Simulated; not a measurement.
An input (Kohn–Sham DFT with the PBE-D3(BJ) functional, run with PAW and 420 eV plane waves, no spin-orbit coupling):

Input:
```yaml
crystal:
  lattice:
    - [4.6839941582, 0, 0]
    - [-0.296692199, 6.5116719635, 0]
    - [0, 0, 21.7998321803]
  atoms:
    - { symbol: Bi, position: [0.2243677406, 0.5128161297, 0.3440393457] }
    - { symbol: Bi, position: [0.2756322594, -0.0128161297, 0.3440393457] }
    - { symbol: Bi, position: [-0.2756322594, 0.0128161297, 0.4480131152] }
    - { symbol: Bi, position: [-0.2243677406, -0.5128161297, 0.4480131152] }
    - { symbol: Bi, position: [-0.7756322594, -0.4871838703, 0.5519868848] }
    - { symbol: Bi, position: [-0.7243677406, -1.0128161297, 0.5519868848] }
    - { symbol: Bi, position: [-1.2756322594, -0.9871838703, 0.6559606543] }
    - { symbol: Bi, position: [-1.2243677406, -1.5128161297, 0.6559606543] }
basis: { ecutwfc: 420, ecutrho_ratio: 4, xc_grid: 2, fft_grid_basis: typed }
kpoints: { mp_grid: { grid: [10, 7, 1] } }
hamiltonian:
  xc: pbe
  dispersion: d3bj
  pseudopotentials: { kind: paw }
scf: { occupations: { method: fermi_dirac, width: 0.05 } }
relax: { f_tol: 0.01, max_steps: 60, cell: { stress_tol: 0.02, fix: [c, alpha, beta] } }
output: { forces: true, stress: true }
checkpoint: { write: state.ck, write_every: 1000 }
```

Q: Which set-up lines will the program print for symmetry, k-points, plane waves at Γ and bands?

A: Space group P2/c (ITA 13) with 4 operations, k-points 36 of 70, 12985 plane waves at Γ, 72 bands.

Relaxations keep the symmetry of their start, so a distortion to a lower symmetry or another phase is not found.
